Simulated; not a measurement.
**A short convergence ladder for AgF (Fm-3m, 2 atoms in the cell)**

```xyz
2
Lattice="0.0000 2.4535 2.4535 2.4535 0.0000 2.4535 2.4535 2.4535 0.0000" Properties=species:S:1:pos:R:3 pbc="T T T"
Ag     0.0000     0.0000     0.0000
F      2.4535     2.4535     2.4535
```

Base method: LDA (PW92), default PAW files made with PBE (plane waves).

Base settings: basis.ecutwfc = 420 eV; kpoints.mp_grid.grid = 12 12 12; hamiltonian.xc = lda; hamiltonian.pseudopotentials = {kind: paw} (the program's default PAW files); scf.occupations.method = gaussian; scf.occupations.width = 0.1 eV.

**Zone-centre phonons against the cutoff**

In this ladder: phonons.method = dfpt.

The mesh stays at the base's, so the ladder's end is converged at best in this setting alone.

Frequencies are those of the unrelaxed cell, without the LO-TO term of polar crystals. The 0.0 at 250 eV is that of the acoustic modes: the optical modes have no real, positive frequency there, which is an artefact of the low cutoff and no sign of an unstable crystal.

Only quantities that move along the ladder and can be compared are tabulated.

| basis.ecutwfc | highest zone-centre frequency (cm⁻¹) |
|---|---|
| 210 eV | 99.8 |
| 250 eV | 0.0 |
| 295 eV | 178.5 |
| 355 eV | 166.6 |
| 420 eV | 164.7 |
| 505 eV | 164.8 |
| 630 eV | 164.8 |

Coarsest basis.ecutwfc that holds the highest zone-centre frequency within 10 cm⁻¹ of the last step, with all finer ones: 355 eV; the step before is off by 14 cm⁻¹.

On the base run: the starting cell comes from a database of computed structures (which also holds hypothetical and non-ambient phases and stackings), without a prior relaxation at this level. Its lattice was rescaled by up to half a per cent. In the base run, with a pressure of about -6 GPa the cell is away from its equilibrium volume at this level. The run gives no clean gap (levels at the Fermi energy touch, overlap or are partly filled at this smearing), which alone does not show that the compound is a metal.

Keys are those of the program.
